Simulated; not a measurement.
BeS: biaxial strain +0.83 %, plane normal [111], relaxed out of plane

Consider BeS in the zinc blende structure (space group F-43m, No. 216; a = 4.876 Å). Axes: x, y, z lie along the cube axes.

Perturbation: tensile biaxial strain of 0.83 % in the plane normal to [111], as in epitaxy on a mismatched substrate; the out-of-plane cell vector and the atoms relax.

The values are results of DFT with PBE, PAW potentials and a 420 eV plane-wave cutoff, without spin-orbit coupling, not measurements. Γ-centred 12×12×12 mesh, Fermi–Dirac width 0.05 eV.

```json
[
 {"quantity": "space group", "base": "F-43m (No. 216)", "changed": "R3m (No. 160)", "shift": "–"},
 {"quantity": "shortest interatomic distance", "base": "2.111 Å", "changed": "2.111 Å", "shift": "0.000 Å"},
 {"quantity": "energy relative to the base (free energy F)", "base": "0 meV/atom", "changed": "+1.4 meV/atom", "shift": "+1.4 meV/atom"},
 {"quantity": "pressure (mean of the normal stresses, compression positive)", "base": "0.00 GPa", "changed": "-1.21 GPa", "shift": "-1.21 GPa"},
 {"quantity": "band gap", "base": "3.15 eV", "changed": "3.12 eV", "shift": "-0.024 eV"},
 {"quantity": "gap character", "base": "–", "changed": "indirect, Γ → F", "shift": "–"},
 {"quantity": "smallest direct gap", "base": "5.61 eV", "changed": "5.50 eV", "shift": "-0.11 eV"},
 {"quantity": "hole mass", "base": "–", "changed": "0.21 mₑ out of plane, 1.3 mₑ in plane (at Γ)", "shift": "–"},
 {"quantity": "valence-band top at Γ (three highest levels, from the VBM)", "base": "0.00, 0.00, 0.00 eV", "changed": "0.00, -0.08, -0.08 eV", "shift": "–"},
 {"quantity": "out-of-plane strain", "base": "–", "changed": "-0.31 %", "shift": "–"},
 {"quantity": "ratio −ε⊥/ε∥", "base": "–", "changed": "0.37", "shift": "–"},
 {"quantity": "mean in-plane stress (compression positive)", "base": "–", "changed": "-1.8 GPa", "shift": "–"}
]
```

Masses are band curvatures over ±0.01 Å⁻¹ around the edge. Whether these cells are dynamically stable was not tested. k-point labels follow each cell's own Brillouin zone.
